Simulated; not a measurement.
```xyz
19
Lattice="18.0000 0.0000 0.0000 0.0000 17.0000 0.0000 0.0000 0.0000 6.6023" Properties=species:S:1:pos:R:3 pbc="T T T"
Al     5.7766     8.5000     4.5512
Al     6.5051     7.0595     0.0001
Al     6.5051     9.9405     0.0001
Al     7.3883     5.7082     2.0512
Al     7.1890     8.5000     2.2160
Al     7.3883    11.2918     2.0512
Al     8.0945     6.9314     4.3863
Al     8.0945    10.0686     4.3863
Al     9.0000     5.6188     0.0000
Al     9.0000     8.5000     0.0000
Al     9.0000    11.3812     6.6023
Al     9.9055     6.9314     2.2159
Al     9.9055    10.0686     2.2159
Al    10.6117     5.7082     4.5511
Al    10.8110     8.5000     4.3863
Al    10.6117    11.2918     4.5511
Al    11.4949     7.0595     6.6022
Al    11.4949     9.9405     6.6022
Al    12.2234     8.5000     2.0510
```

Computed with PBE (plane waves to 420 eV, PAW). Mesh 1×1×10. No spin polarisation. It repeats along c; a and b span vacuum. A model structure. Only distortions within the start's symmetry and period were free. Buckling under compression is shut out by symmetry and the short period.

Question: Say what this body is, and give its properties.

Answer: Bare Al wire along [111], 19 atoms a period. An idealised model, cut from the bulk lattice.
```
Item                                                            Value
-----------------------------------------------  --------------------
largest distance between nuclei across the axis                6.45 Å
energy over the bulk Al                                 +564 meV/atom
PBE gap                                          none (under 0.01 eV)
work function (PBE)                                           3.98 eV
axial stiffness dF/dε                                           76 nN
```
